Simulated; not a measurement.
The program is run on SiSe₂ (Ibam, 6 atoms in the cell), and the run fails. The aim is a self-consistent single point with DFT, PBE, plane waves, default PAW files.

Cell that was meant: a = 6.5249 Å, b = 6.5249 Å, c = 6.5249 Å, α = 123.62°, β = 80.99°, γ = 127.08°.

Part of the input:

Input:
```yaml
kpoints:
  mp_grid:
    grid: [6, 6, 6]
    shift: [1, 1, 1]
hamiltonian:
  xc: pbe
  pseudopotentials:
```

The program printed (abridged):

```
Error: invalid value for `kpoints.mp_grid.shift`: each number counts steps of the mesh from Γ, half a step is 0.5 and a whole step moves no point: type 0.5 for a flag of 1, and leave whole steps out of any other number: each must be finite and in (-1, 1); got [1, 1, 1]
```

**Question.** From the messages shown, name the fault and mend the input.

**Answer.** The fault is a mesh shift typed as a flag of 1. The shift is counted in steps of the mesh here, so half a step is 0.5; the flag 1 belongs to another code's convention. To fix it, type 0.5 for half a step, or no shift. The program stopped before any SCF iteration.

The sound input it was made from differs as follows (other fixes are possible):
```diff
-    shift: [1, 1, 1]
```

With that input, the run converged in 6 iterations: free energy E − TS (on the zero of these files) -23150.5485 eV; top of the valence band (on the code's own zero) 4.12 eV; gap on the k-point mesh 2.02 eV; pressure 3.30 GPa; largest force (vector length) 0.725 eV/Å (DFT, PBE, plane waves, default PAW files).

On the sound input: the starting cell comes from a database of computed structures (which also holds hypothetical and non-ambient phases and stackings), without a prior relaxation at this level. Its lattice was rescaled by a random factor within 2.5 % of one. With a pressure of about 3 GPa the cell is away from its equilibrium volume at this level. The program's pressure includes its estimate of the finite-basis (Pulay) stress.
